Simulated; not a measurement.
Partial pair distribution functions of a relaxed model of amorphous silicon carbide (Si$_{24}$C$_{40}$), broadened by 0.06 Å; density 2.78 g/cm³. All values below come from PBE, scalar-relativistic without spin-orbit coupling (plane waves to 420 eV, PAW).

The cell was made by melting and quenching with the CHGNet potential and then relaxed with DFT. The hot cell started wider than the set density and was brought back towards it in steps. It is the lowest in DFT energy of 2 quenches. It is a model cell: composition and starting density were chosen by hand, and all elements were melted together. No dispersion term was used. A short ab initio anneal came between quench and relaxation. Its density started from a set value of 2.78 and ended at 2.78 g/cm³. The quench (nominally 430 K/ps over its main leg) was far faster than any real one, so the model tends to hold more defects than a real film. One small periodic cell is one sample of the glass; other quenches scatter about these values. The volume was held where the preparation left it and the shape relaxed, at a PBE pressure of 2.6 GPa. Stress components on the final sampling reach 2.8 GPa. On a 2×2×2 Γ-centred mesh force components of up to 0.20 eV/Å stay, since the relaxation ran on one k-point at (1/4, 1/4, 1/4).

```tsv
r (Å)	g Si-C	g C-C	g Si-Si
1.15	0.00	0.00	0.00
1.25	0.00	0.22	0.00
1.35	0.00	1.94	0.00
1.45	0.00	3.93	0.00
1.55	0.00	3.14	0.00
1.65	0.04	1.01	0.00
1.75	1.12	0.07	0.00
1.85	4.72	0.00	0.00
1.95	4.70	0.00	0.00
2.05	1.30	0.00	0.00
2.15	0.15	0.00	0.03
2.25	0.19	0.06	0.67
2.35	0.17	0.52	1.78
2.45	0.20	1.38	0.69
2.55	0.27	1.38	0.81
2.65	0.62	0.94	0.86
2.75	1.27	0.96	1.08
2.85	1.51	0.89	1.64
2.95	1.31	1.22	1.48
3.05	1.09	1.44	1.49
3.15	1.13	1.52	1.89
3.25	1.01	1.26	1.93
3.35	0.92	1.21	1.54
3.45	1.00	0.83	0.82
3.55	0.99	0.80	0.59
3.65	0.83	0.90	0.47
3.75	1.15	0.98	0.74
3.85	1.08	0.89	0.98
3.95	0.98	0.90	0.67
4.05	0.97	1.05	0.66
4.15	1.01	0.98	0.82
4.25	1.23	1.08	0.75
4.35	1.10	1.12	0.97
```

Within 2.18 Å each Si has 3.17 C neighbours on average.
